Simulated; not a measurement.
The parent structure is ZnSiP₂ in the chalcopyrite structure (space group I-42d, No. 122; a = 5.353 Å, c = 10.445 Å). Axes: x, y, z lie along a, b, c of the conventional cell.

Method: PBEsol, PAW, cutoff 420 eV, no SOC.

One thing is altered: uniaxial strain ε_zz = +1.50 %, all other strain components held at zero, atoms relaxed at fixed cell.

Predict the stress tensor and what it implies for the stiffness.

Stress of the strained cell less that of the base (GPa, compression positive):
```
  -0.98    0.00    0.00
   0.00   -0.98    0.00
   0.00    0.00   -2.10
```

Then −Δσ_ii/ε with ε = 0.0150 gives secant stiffness values (nonlinear terms included at this strain): C33 ≈ 140 GPa, C13 ≈ 65 GPa and C23 ≈ 65 GPa.

No phonon test of stability was made.
